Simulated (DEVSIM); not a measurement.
Device: illuminated In0.49Ga0.51P p-on-n cell, one wavelength, at 300 K.

```csv
layer (left to right),material,thickness (μm),Nd (cm⁻³),Na (cm⁻³),τn (s),τp (s),absorption coefficient (cm⁻¹)
1,In0.49Ga0.51P,0.120,-,1.2e18,4e-10,1.8e-10,36000
2,In0.49Ga0.51P,0.630,2.7e15,-,1.3e-9,1.3e-9,36000
```

Left contact: ohmic, minority electron recombination velocity 800 cm/s. Right contact: ohmic, minority hole recombination velocity 2e5 cm/s. Voltage is applied to the left contact. Recombination: SRH at mid-gap, radiative, Auger. Light enters at the left, 3.4e16 photons cm⁻² s⁻¹, one pass, no reflection. Mobility is μmin + (μ − μmin)/(1 + (N/Nref)^α).

The device is made up for the run: typed textbook-type constants, with dimensions and the other settings drawn at random. Values at 300 K.

```tsv
parameter	In0.49Ga0.51P
gap (eV)	1.89
affinity (eV)	4
permittivity	11.8
Nc (cm⁻³)	9e17
Nv (cm⁻³)	1.3e19
μn (cm²/Vs)	1500
μp (cm²/Vs)	80
μn,min	400
μp,min	15
Nref,n	2e16
Nref,p	1.5e17
αn	0.7
αp	0.8
B (cm³/s)	1e-10
Cn (cm⁶/s)	3e-30
Cp (cm⁶/s)	3e-30
```

Model (solved in DEVSIM): 1D drift-diffusion, Boltzmann statistics, complete ionisation; no tunnelling, impact ionisation, image-force lowering or self-heating.

Question: Tabulate band edges, carrier densities and field at 1.3 V on the left contact, in the dark.

Answer: Energies count from the Fermi level of the right contact; mesh points crowd at the junctions.

```csv
x (μm),Ec (eV),Ev (eV),n (cm⁻³),p (cm⁻³),field (V/cm)
0.000,0.528,-1.362,1.2e9,1.2e18,≈ 0
0.009926,0.528,-1.362,1.2e9,1.2e18,≈ 0
0.02379,0.528,-1.362,1.2e9,1.2e18,≈ 0
0.03945,0.528,-1.362,1.2e9,1.2e18,≈ 0
0.06474,0.528,-1.362,1.2e9,1.2e18,≈ 0
0.08532,0.528,-1.362,1.2e9,1.2e18,≈ 0
0.1001,0.528,-1.362,1.2e9,1.2e18,-450
0.1153,0.519,-1.371,1.7e9,8.4e17,-23000
0.1254,0.475,-1.415,9.4e9,1.5e17,-38000
0.1381,0.439,-1.451,3.8e10,3.7e16,-23000
0.1559,0.405,-1.485,1.4e11,1.0e16,-16000
0.1950,0.350,-1.540,1.2e12,1.2e15,-12000
0.2358,0.304,-1.586,7.1e12,2.0e14,-10000
0.2930,0.252,-1.638,5.3e13,2.7e13,-8000
0.4186,0.182,-1.708,7.9e14,1.7e12,-3400
0.5140,0.161,-1.729,1.8e15,6.3e11,-1300
0.5893,0.154,-1.736,2.3e15,3.9e11,-550
0.6479,0.152,-1.738,2.5e15,2.8e11,-290
0.6945,0.151,-1.739,2.6e15,2.0e11,-180
0.7179,0.151,-1.739,2.6e15,1.7e11,-160
0.7362,0.150,-1.740,2.7e15,1.5e11,-150
0.7500,0.150,-1.740,2.7e15,1.3e11,-150
```
